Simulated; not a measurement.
Functionals compared on N on the 1x1 (0001) surface of hcp Ti, one in a 2x2 cell, started at the site 'hollow Ti-Ti-Ti over Ti at depth 2.2 Å', in the program (plane waves, PAW). The structure was relaxed with PBE; the other rows are single points on it, each with its references at the same level. Cutoff 420 eV (500 eV for r2SCAN).

Slab: 17 atoms, 6.8 Å thick at the start under the adsorbate (thin: gaps and levels are the slab's own); k 6x6x1, smearing 0.1 eV, dipole-corrected; 8 atoms held, the rest relaxed; symmetry of the start imposed; no spin, no spin-orbit, no U, no dispersion correction. At the end it is bonded to 3 Ti. In PBE this state lies 0.08 eV over the lowest of the starts that converged ('hollow Ti-Ti-Ti'). These notes are the PBE run's. Adsorption energies are against ½ N2(g). A negative adsorption energy means that the adsorbate is more stable on the surface than in its reference.

```
functional  adsorption energy (eV)  work function of the top face (eV)  change of the work function (eV)          rough cost of the single point
----------  ----------------------  ----------------------------------  --------------------------------  --------------------------------------
PBE                          -2.75                                4.52                              0.12                                       –
RPBE                         -2.51                                4.39                              0.10  about 80 core-seconds (a rough figure)
r2SCAN                       -3.23                                4.60                              0.08           very roughly 2.7 core-minutes
```

The program is an electronic-structure code.
